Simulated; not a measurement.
Start from CuI in the zinc blende structure (space group F-43m, No. 216; a = 6.021 Å).

Method: plane-wave PAW DFT at the r2SCAN level (unnamed code 500 eV), no SOC, earlier PAW set.

It is then changed as follows: Cl takes the place of I on all its sites, then cell and atoms are relaxed.

Measured lattice parameter a: CuI 6.053 Å (temperature not stated; as listed in arXiv:2305.18931); CuCl 5.4093 Å (0 K or low temperature; as listed in arXiv:1206.3780).

How well does r2SCAN reproduce the measured shift?

With r2SCAN the lattice parameter a moves by -0.664 Å (6.021 → 5.357) against -0.644 Å measured.

No phonon test of stability was made. No Hubbard U is applied. All final runs are without spin polarisation.
